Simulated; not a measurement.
System: P3N5 (C2/c, No. 15; cell taken from a computed entry). Method: LDA (PAW).

Run with plane-wave cutoff 520 eV, 8×8×4 k mesh (along the axes of the cell as run), Fermi–Dirac smearing 0.01 eV, scalar-relativistic PAW data made under PBE.

Cell (relaxed with PBEsol):

```cif
data_N10P6
_chemical_formula_sum 'P6 N10'
_space_group_name_H-M_alt 'P 1'
_space_group_IT_number 1
_cell_length_a 5.02703
_cell_length_b 5.02703
_cell_length_c 9.21587
_cell_angle_alpha 110.689
_cell_angle_beta 110.689
_cell_angle_gamma 71.438
loop_
_space_group_symop_operation_xyz
  'x, y, z'
loop_
_atom_site_label
_atom_site_type_symbol
_atom_site_fract_x
_atom_site_fract_y
_atom_site_fract_z
_atom_site_occupancy
P1 P 0.48213 0.51787 0.75000 1
P2 P 0.51787 0.48213 0.25000 1
P3 P 0.93052 0.33867 0.05567 1
P4 P 0.06948 0.66133 0.94433 1
P5 P 0.66133 0.06948 0.44433 1
P6 P 0.33867 0.93052 0.55567 1
N1 N 0.21128 0.49946 0.09950 1
N2 N 0.78872 0.50054 0.90050 1
N3 N 0.50054 0.78872 0.40050 1
N4 N 0.49946 0.21128 0.59950 1
N5 N 0.49502 0.77185 0.69283 1
N6 N 0.50498 0.22815 0.30717 1
N7 N 0.22815 0.50498 0.80717 1
N8 N 0.77185 0.49502 0.19283 1
N9 N 0.00000 0.00000 0.00000 1
N10 N 0.00000 0.00000 0.50000 1
```

Q: What does this level give for the band gap, smallest direct gap on the k points sampled and Γ–Γ gap?

A: 
- band gap = 3.48 eV (indirect)
- smallest direct gap on the k points sampled = 3.74 eV
- Γ–Γ gap = 4.21 eV

Measured, for comparison: band gap 5.87 ± 0.2 eV (temperature not stated, no zero-point or thermal correction, soft X-ray emission and absorption; as tabulated in Tolhurst et al. (2016), doi:10.1002/chem.201601149). Computed (rounded) less measured: band gap -2.39 eV.

Note: cell and atoms aren't relaxed at this level (largest force component 0.19 eV/Å, pressure -4.4 GPa); this cell isn't known to be the ambient phase, and symmetry holds it in the calculation.

Static lattice: no zero-point or thermal effects.
